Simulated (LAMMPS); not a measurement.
Simulation of Cu (fcc), 4000 atoms, at 1630 K, heated as the crystal at 0 GPa, then held at fixed volume, where the pressure was about 1.8 GPa. The spectrum is from the fixed-volume part.

Method: classical MD, pair style eam/alloy, file Cu_mishin1.eam.alloy; code LAMMPS.

| frequency (THz) | vibrational (phonon) density of states (1/THz) |
|---|---|
| 0.07800 | 0.0871 |
| 0.3910 | 0.0887 |
| 0.7030 | 0.0937 |
| 1.016 | 0.1017 |
| 1.328 | 0.1075 |
| 1.641 | 0.1138 |
| 1.953 | 0.1224 |
| 2.266 | 0.1271 |
| 2.578 | 0.1312 |
| 2.891 | 0.1339 |
| 3.203 | 0.1353 |
| 3.516 | 0.1350 |
| 3.828 | 0.1321 |
| 4.141 | 0.1323 |
| 4.453 | 0.1308 |
| 4.766 | 0.1262 |
| 5.078 | 0.1240 |
| 5.391 | 0.1212 |
| 5.703 | 0.1154 |
| 6.016 | 0.1091 |
| 6.328 | 0.1037 |
| 6.641 | 0.0988 |
| 6.953 | 0.0922 |
| 7.266 | 0.0844 |
| 7.578 | 0.0746 |
| 7.891 | 0.0646 |
| 8.203 | 0.0556 |
| 8.516 | 0.0467 |
| 8.828 | 0.0380 |
| 9.141 | 0.0313 |
| 9.453 | 0.0258 |
| 9.766 | 0.0215 |
| 10.08 | 0.0175 |
| 10.39 | 0.0142 |
| 10.70 | 0.0119 |
| 11.02 | 0.0102 |
| 11.33 | 0.0087 |
| 11.64 | 0.0075 |
| 11.95 | 0.0064 |
| 12.27 | 0.0054 |
| 12.58 | 0.0046 |
| 12.89 | 0.0040 |
| 13.20 | 0.0034 |
| 13.52 | 0.0030 |
| 13.83 | 0.0026 |
| 14.14 | 0.0022 |
| 14.45 | 0.0019 |
| 14.77 | 0.0017 |
| 15.08 | 0.0014 |
| 15.39 | 0.0012 |

Main features:
- state found: liquid, so the spectrum includes diffusive motion, which gives the non-zero value towards zero frequency
- mean frequency of the vibrational (phonon) density of states: 4.5 THz

Caution: enthalpy drifts during the constant-pressure average: a transition or slow ageing; fluctuation values are void.
